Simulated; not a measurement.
Take SrVO$_{3}$ in the cubic perovskite structure (space group Pm-3m, No. 221) as the base.

```
CELL_PARAMETERS angstrom
      3.80937     0.00000     0.00000
      0.00000     3.80937     0.00000
      0.00000     0.00000     3.80937
ATOMIC_POSITIONS crystal
  Sr 0.00000 0.00000 0.00000
  V  0.50000 0.50000 0.50000
  O  0.00000 0.50000 0.50000
  O  0.50000 0.50000 0.00000
  O  0.50000 0.00000 0.50000
```

Cartesian axes are those of the cell as printed.

Calculations: Kohn–Sham DFT with the PBEsol functional, run with PAW and 420 eV plane waves, no spin-orbit coupling.

Strains are applied to the cell and any free atomic positions relax; under biaxial strain the out-of-plane vector relaxes too.

One change was made to it. Results:

| quantity | base | after |
|---|---|---|
| energy relative to the base (free energy F) | 0 meV/atom | +28 meV/atom |
| shortest interatomic distance | 1.905 Å | 1.822 Å |
| pressure (mean of the normal stresses, compression positive) | 0.0 GPa | 10.5 GPa |

Task: Name the change that was made.
A) isotropic strain −4.45 %
B) biaxial strain +0.38 %, plane normal [001], relaxed out of plane
C) uniaxial strain ε_xx = −4.35 %

Result: C, uniaxial strain ε_xx = −4.35 %. For comparison, the energy relative to the base in the other runs: biaxial strain +0.38 %, plane normal [001], relaxed out of plane gives +0.4 meV/atom; isotropic strain −4.45 % gives +144 meV/atom.

Without a gap, meshes like the base's 12×12×12 leave anisotropic stresses uncertain by several tenths of a GPa, and small strain energies with them. Stability against distortions was not tested. Seeded moments were not kept for the base. No Hubbard U is applied, and correlation can decide whether such a compound is a metal. All final runs are without spin polarisation. An odd electron count without spin: SrVO3.
